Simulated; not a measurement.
What x(Se) = 0.25, 8 atoms, I-42m does to hypothetical zinc blende PbTe

Base system: PbTe in the zinc blende structure (space group F-43m, No. 216; a = 7.2844 Å; a hypothetical phase, not in the database extracts checked).

The other end (x = 1) is PbSe in the zinc blende structure (space group F-43m, No. 216; a hypothetical phase, not in the database extracts checked): 40.10 Å³/atom, gap 0.79 eV; this end may not be an ambient phase.

Perturbation: a fraction x = 0.25 of the Te sites is given to Se, ordered in a cell of 8 atoms (starting symmetry I-42m) and fully relaxed.

Method: r2SCAN/PAW, without spin-orbit coupling. Settings: 7×7×7 k-points, 0.05 eV Fermi–Dirac smearing, for the changed cell.

| quantity | base | changed | shift |
|---|---|---|---|
| volume per atom | 48.32 Å³ | 46.09 Å³ | -2.23 Å³ |
| shortest interatomic distance | 5.961 bohr | 5.603 bohr | -0.358 bohr |
| band gap | 0.75 eV | 0.64 eV | -0.11 eV |
| gap character (in this cell's own zone, which can be folded) | – | indirect, Γ → M | – |
| electron mass | 2.0 mₑ along k, 0.34 mₑ across (at X) | 0.32 mₑ along k, 0.56 mₑ across (at M) | – |
| valence-band top at Γ (three highest levels, from the VBM) | – | 0.00, 0.00, -0.63 eV | – |
| mixing energy (against an end that may be hypothetical) | – | +1 meV/atom | – |
| bowing parameter b of this ordering, from Eg = [1−x] Eg[0] + x Eg[1] − b x [1−x] | – | 0.6 eV | – |
| mean first-shell distances | – | Te–Pb 3.154 Å (end compound 3.154 Å), Se–Pb 2.965 Å (end compound 2.964 Å) | – |

Final structure:

```
CELL_PARAMETERS angstrom
     -3.58632     3.58632     7.16665
      3.58632    -3.58632     7.16665
      3.58632     3.58632    -7.16665
ATOMIC_POSITIONS crystal
  Se 0.50000 0.50000 0.00000
  Te 0.00000 0.00000 0.00000
  Te 0.25000 0.75000 0.50000
  Te 0.75000 0.25000 0.50000
  Pb 0.85809 0.38086 0.00000
  Pb 0.38086 0.85809 0.00000
  Pb 0.61914 0.61914 0.47723
  Pb 0.14191 0.14191 0.52277
```

Cost of the whole job for the changed cell (relaxation, final SCF and bands): about 27 core-minutes (a rough figure).

These are small ordered cells, not random alloys; other orderings at the same x differ. Spin-orbit coupling, missing from the scalar runs, can matter with Pb and Te. Masses are band curvatures over ±0.01 Å⁻¹ around the edge. Along k means along the line from Γ to the band edge. Whether these cells are dynamically stable was not tested. k-point labels follow each cell's own Brillouin zone.
